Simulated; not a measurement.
## BaFI (P4/nmm, No. 129)

These are HSE06+SOC (plane waves, PAW) values and carry that method's errors.

Numerical settings: plane-wave cutoff 460 eV, 6×6×4 k mesh (along the axes of the cell as run), Fermi–Dirac smearing 0.01 eV, PAW data made under PBE.

Cell (measured lattice):

```xyz
6
Lattice="4.6540 0.0000 0.0000 0.0000 4.6540 0.0000 0.0000 0.0000 7.9620" Properties=species:S:1:pos:R:3 pbc="T T T"
Ba     2.3270     0.0000     1.3567
Ba     0.0000     2.3270     6.6053
I      2.3270     0.0000     5.1928
I      0.0000     2.3270     2.7692
F      0.0000     0.0000     0.0000
F      2.3270     2.3270     0.0000
```

```json
{
  "band_gap": "4.60 eV (on the SCF k mesh) (direct)"
}
```

Note: cell and atoms aren't relaxed at this level (largest force component 0.04 eV/Å, pressure 0.6 GPa).
